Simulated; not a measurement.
A computed series for Sr: response to strain

Base system: Sr in the fcc (Cu type) structure (space group Fm-3m, No. 225).

```
Sr
1.0
    0.00000     2.96126     2.96126
    2.96126     0.00000     2.96126
    2.96126     2.96126     0.00000
Sr
1
Direct
  0.00000   0.00000   0.00000
```

Cartesian axes are those of the cell as printed.

Strains are applied to the cell and any free atomic positions relax; under biaxial strain the out-of-plane vector relaxes too.

Level of theory: Kohn–Sham DFT with the PBEsol functional, run with PAW and 420 eV plane waves, scalar-relativistic without spin-orbit coupling.

Notes on the quantities. pressure: mean of the normal stresses, compression positive; energy relative to the base: free energy F.

| case | shortest interatomic distance | pressure | energy relative to the base |
|---|---|---|---|
| base | 4.188 Å | 0.0 GPa | 0 meV/atom |
| biaxial strain −3.00 %, plane normal [001], relaxed out of plane | 4.062 Å | 0.3 GPa | +4.3 meV/atom |
| biaxial strain −2.50 %, plane normal [001], relaxed out of plane | 4.083 Å | 0.3 GPa | +2.9 meV/atom |
| biaxial strain −2.00 %, plane normal [001], relaxed out of plane | 4.104 Å | 0.2 GPa | +1.8 meV/atom |
| biaxial strain −1.50 %, plane normal [001], relaxed out of plane | 4.125 Å | 0.1 GPa | +1.0 meV/atom |
| biaxial strain −1.00 %, plane normal [001], relaxed out of plane | 4.146 Å | 0.1 GPa | +0.4 meV/atom |
| biaxial strain −0.50 %, plane normal [001], relaxed out of plane | 4.167 Å | 0.0 GPa | +0.1 meV/atom |
| biaxial strain +0.50 %, plane normal [001], relaxed out of plane | 4.184 Å | 0.0 GPa | +0.1 meV/atom |
| biaxial strain +1.00 %, plane normal [001], relaxed out of plane | 4.179 Å | -0.1 GPa | +0.4 meV/atom |
| biaxial strain +2.50 %, plane normal [001], relaxed out of plane | 4.161 Å | -0.1 GPa | +1.9 meV/atom |

Whether these cells are dynamically stable was not tested.
